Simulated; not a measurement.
Base system: CsSnI3 in the cubic perovskite structure (space group Pm-3m, No. 221; a = 6.271 Å). Axes: x, y, z lie along the cube axes.

Structures relaxed with PBE, PAW, 420 eV (no spin-orbit coupling), earlier PAW set.

Base:

Simulated powder pattern, Mo Kα, λ = 0.71073 Å (kinematic, ideal powder, no thermal factors, no anomalous dispersion; the 14 strongest lines at most, above 2 %, up to 2θ = 40°):

```json
[
 {"2θ (°)": "6.50", "I/Imax (%)": "17", "hkl": "(100)"},
 {"2θ (°)": "9.19", "I/Imax (%)": "18", "hkl": "(110)"},
 {"2θ (°)": "11.27", "I/Imax (%)": "73", "hkl": "(111)"},
 {"2θ (°)": "13.01", "I/Imax (%)": "100", "hkl": "(200)"},
 {"2θ (°)": "18.45", "I/Imax (%)": "80", "hkl": "(220)"},
 {"2θ (°)": "21.67", "I/Imax (%)": "39", "hkl": "(311)"},
 {"2θ (°)": "22.64", "I/Imax (%)": "30", "hkl": "(222)"},
 {"2θ (°)": "26.20", "I/Imax (%)": "15", "hkl": "(400)"},
 {"2θ (°)": "28.60", "I/Imax (%)": "18", "hkl": "(331)"},
 {"2θ (°)": "29.36", "I/Imax (%)": "42", "hkl": "(420)"},
 {"2θ (°)": "32.23", "I/Imax (%)": "31", "hkl": "(422)"},
 {"2θ (°)": "34.25", "I/Imax (%)": "13", "hkl": "(511)"},
 {"2θ (°)": "39.17", "I/Imax (%)": "13", "hkl": "(531)"},
 {"2θ (°)": "39.75", "I/Imax (%)": "20", "hkl": "(442)"}
]
```

After one change:

Simulated powder pattern, Mo Kα, λ = 0.71073 Å (kinematic, ideal powder, no thermal factors, no anomalous dispersion; the 14 strongest lines at most, above 2 %, up to 2θ = 40°):

```tsv
2θ (°)	I/Imax (%)
6.90	17
9.76	18
11.96	73
13.82	100
15.47	10
16.95	9.2
19.60	79
23.02	39
24.06	30
27.86	14
30.41	17
31.22	40
34.29	30
36.44	13
```

### Question
What was done to the base?
A) isotropic strain −5.83 %
B) uniaxial stress, 2 GPa tension along z
C) tensor shear ε_xy = −3.72 %
D) biaxial strain −1.65 %, plane normal [001], relaxed out of plane

### Answer
A, isotropic strain −5.83 %. Its volume per atom is 41.19 Å³ against 49.33 Å³, and its space group is Pm-3m (No. 221).

Stability under load was not tested beyond the relaxation. The final runs are not spin-polarised. Many cubic perovskites are stable only at high temperature; tilts and polar distortions were not tested.
